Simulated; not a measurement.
Data:

```
CELL_PARAMETERS angstrom
      1.48408    -2.70466    -0.06110
      1.49526     2.71083     0.00013
     -0.06773     0.03753     3.27138
ATOMIC_POSITIONS crystal
  B  0.34469 0.65493 0.59000
  B  0.65531 0.34507 0.41000
  B  0.84423 0.15593 0.90968
  B  0.15577 0.84407 0.09032
```

Boron in the α-Ga-type structure (Cmce), a high-pressure form, put under a general strain. The cell was held fixed and only the atoms were relaxed. No spin polarisation.

Computed with PBE (PAW; 420 eV plane waves; scalar-relativistic without spin-orbit coupling). Γ-centred 13×13×10 mesh, Fermi–Dirac width 0.05 eV.

Task: What pressure does the calculation give?

Result: -7.7 GPa.

For a metal this mesh is rough: anisotropic stresses are uncertain by several tenths of a GPa, and small strain energies follow. No symmetry-breaking start was tried, so stability is untested.
